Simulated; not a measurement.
Consider NbN in the rock salt structure (space group Fm-3m, No. 225; relaxed with 0.1 eV smearing).

```
CELL_PARAMETERS angstrom
      0.00000     2.21103     2.21103
      2.21103     0.00000     2.21103
      2.21103     2.21103     0.00000
ATOMIC_POSITIONS crystal
  N  0.00000 0.00000 0.00000
  Nb 0.50000 0.50000 0.50000
```

Cartesian axes are those of the cell as printed.

All numbers come from plane-wave PAW DFT at the PBE level (unnamed code 420 eV), no spin-orbit coupling.

Before the change:

The pressure is 0.0 GPa.

Now apply this change: the cell is compressed by 2.21 % along x with no lateral relaxation; the atoms relax in the strained cell.

Problem. What does the calculation give for the pressure after the change?

Solution. The pressure goes from zero to 7.6 GPa.

Problem. What happens to the energy relative to the base?

Solution. The energy goes up by 12 meV/atom.

No symmetry-breaking start was tried, so stability is untested.
